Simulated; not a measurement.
Functionals compared on a constructed model of the (111) surface of silicon, (√3x√3)R30° Sn adatom at H3 (bottom of the slab: 3 F on 3 bottom sites), in the program (plane waves, PAW). The structure was relaxed with PBE; the other rows are single points on it. Cutoff 420 eV (500 eV for r2SCAN).

Set-up: 28 atoms, 13.3 Å thick at the start with caps and adatoms (thin: gaps and levels are the slab's own); mesh 5x5x1; 0.025 eV smearing; dipole correction on; 6 atoms held, the rest relaxed; held to the start's symmetry, so lower structures may exist; spin-polarised, ending with about 0.4 μB a cell, a value that depends on the mesh; orders that need a larger cell were not tried, no spin-orbit, no U. The slab shows no gap over 0.04 eV on its mesh. In PBE it lies 0.14 eV a 1x1 cell over the lowest computed structure of the same composition ((√3x√3)R30° Sn adatom at T4). These notes are the PBE run's. r2SCAN: The program's check for a lower electronic state was not made.

```tsv
functional	work function of the top face (eV)	rough cost of the single point
PBE	4.15	–
r2SCAN	4.26	around 6 core-minutes (rough)
```

The program is a first-principles code.
